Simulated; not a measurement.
ZnS (space group R3m, No. 160)

```cif
data_S3Zn3
_chemical_formula_sum 'Zn3 S3'
_space_group_name_H-M_alt 'P 1'
_space_group_IT_number 1
_cell_length_a 9.55305
_cell_length_b 9.55305
_cell_length_c 9.55305
_cell_angle_alpha 22.845
_cell_angle_beta 22.845
_cell_angle_gamma 22.845
loop_
_space_group_symop_operation_xyz
  'x, y, z'
loop_
_atom_site_label
_atom_site_type_symbol
_atom_site_fract_x
_atom_site_fract_y
_atom_site_fract_z
_atom_site_occupancy
Zn1 Zn 0.00001 0.00001 0.00001 1
Zn2 Zn 0.77770 0.77770 0.77770 1
Zn3 Zn 0.55543 0.55543 0.55543 1
S1 S 0.91674 0.91674 0.91674 1
S2 S 0.47217 0.47217 0.47217 1
S3 S 0.69460 0.69460 0.69460 1
```

All numbers come from PBEsol/PAW, no SOC. Γ-centred 10×10×10 mesh, Fermi–Dirac width 0.05 eV.

| Quantity | Value |
|---|---|
| Volume per atom | 19.22 Å³ |
| Density | 4.21 g/cm³ |
| Band gap | 2.13 eV, direct at Γ |
| Electron mass | 0.16 mₑ along c, 0.17 mₑ across |
| Lowest conduction-band minima above the VBM | Γ 2.13 eV; L (0, 0, 1/2) 3.18 eV; F (1/2, 0, 1/2) 3.20 eV |
| Total energy | -2083.719 eV/atom (σ→0; compares only within this code and set-up) |

Effective masses come from finite differences of ±0.01 Å⁻¹. Whether these cells are dynamically stable was not tested. This is not the structure that ZnS has at room temperature and ambient pressure.
